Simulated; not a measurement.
Response to strain in Ti

Take Ti in the hcp (Mg type) structure (space group P6_3/mmc, No. 194; relaxed with 0.1 eV smearing) as the base.

```yaml
crystal:
  lattice:
    - [2.93639, 0.00000, 0.00000]
    - [-1.46820, 2.54299, 0.00000]
    - [0.00000, 0.00000, 4.64022]
  atoms:
    - { symbol: Ti, position: [0.66667, 0.33333, 0.75000] }
    - { symbol: Ti, position: [0.33333, 0.66667, 0.25000] }
```

Cartesian axes are those of the cell as printed.

Strains are applied to the cell and any free atomic positions relax.

All numbers come from Kohn–Sham DFT with the r2SCAN functional, run with PAW and 500 eV plane waves, scalar-relativistic without spin-orbit coupling.

Candidates:
(a) uniaxial strain ε_zz = −2.00 %
(b) uniaxial strain ε_zz = −0.50 %
(c) uniaxial strain ε_zz = −2.50 %
(d) uniaxial strain ε_zz = −1.00 %

Notes on the quantities. energy relative to the base: free energy F.

Question: Order them by energy relative to the base, lowest first.

Answer: (b) uniaxial strain ε_zz = −0.50 % (+0.3 meV/atom), (d) uniaxial strain ε_zz = −1.00 % (+1.1 meV/atom), (a) uniaxial strain ε_zz = −2.00 % (+4.4 meV/atom), (c) uniaxial strain ε_zz = −2.50 % (+6.9 meV/atom)

No phonon test of stability was made. All final runs are without spin polarisation.
